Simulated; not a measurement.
The starting structures come from a database of crystals and need not be the phases stable at ambient conditions.

By PBEsol, the system below comes out a metal.

Without scattering a metal conducts by its projected Fermi surface.

Input:

```yaml
crystal:
  lattice:
    - [2.94294, 0.00000, 0.00000]
    - [0.00000, 2.94294, 0.00000]
    - [1.47147, -1.47147, 2.08098]
  atoms:
    - { symbol: V, position: [0.00000, 0.00000, 0.00000] }
    - { symbol: C, position: [0.50000, 0.50000, 0.00000] }
```

The cell is taken as given; by PBEsol it stands under a pressure of -10.0 GPa.

The current flows along the normal of the first two printed cell vectors, the (001) plane of the conventional cell. No spin-orbit coupling; the value is a mean over 0.1 eV about the Fermi level.

Task: Compute, with PBEsol, the ballistic conductance per area.

Result: 1.1 × 10¹⁵ S/m² for both spins.
